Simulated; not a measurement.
**Thickness series in BeS**

The reference is BeS in the zinc blende structure (space group F-43m, No. 216; a = 4.876 Å). Axes: x, y, z lie along the cube axes.

Free-standing slabs (2 atom(s) a layer) normal to [110] with 15 Å of vacuum; in-plane cell held at bulk.

Level of theory: plane-wave PAW DFT at the PBE level (unnamed code 420 eV), no spin-orbit coupling.

Notes on the quantities. excess energy per area of both faces: slab less bulk energy over the cell's area: twice a surface energy.

```json
[
 {"variant": "base", "band gap": "3.15 eV", "excess energy per area of both faces": "–", "smallest direct gap": "5.61 eV", "thickness between the outermost nuclei": "–"},
 {"variant": "1 layer", "band gap": "3.18 eV", "excess energy per area of both faces": "–", "smallest direct gap": "–", "thickness between the outermost nuclei": "–"},
 {"variant": "2 layers", "band gap": "4.07 eV", "excess energy per area of both faces": "0.88 J/m²", "smallest direct gap": "…", "thickness between the outermost nuclei": "1.88 Å"},
 {"variant": "3 layers", "band gap": "2.20 eV", "excess energy per area of both faces": "1.33 J/m²", "smallest direct gap": "2.51 eV", "thickness between the outermost nuclei": "3.63 Å"},
 {"variant": "4 layers", "band gap": "3.14 eV", "excess energy per area of both faces": "1.23 J/m²", "smallest direct gap": "3.73 eV", "thickness between the outermost nuclei": "5.37 Å"},
 {"variant": "5 layers", "band gap": "2.71 eV", "excess energy per area of both faces": "…", "smallest direct gap": "3.22 eV", "thickness between the outermost nuclei": "7.08 Å"},
 {"variant": "6 layers", "band gap": "…", "excess energy per area of both faces": "1.24 J/m²", "smallest direct gap": "3.50 eV", "thickness between the outermost nuclei": "8.81 Å"},
 {"variant": "7 layers", "band gap": "…", "excess energy per area of both faces": "1.24 J/m²", "smallest direct gap": "3.34 eV", "thickness between the outermost nuclei": "10.53 Å"}
]
```

### Question
What belongs in the blanks?

### Answer

- 2 layers, smallest direct gap: 4.60 eV
- 5 layers, excess energy per area of both faces: 1.25 J/m²
- 6 layers, band gap: 2.93 eV
- 7 layers, band gap: 2.72 eV

The excess energy carries the mismatch between the slab's and the bulk's meshes. Whether these cells are dynamically stable was not tested.
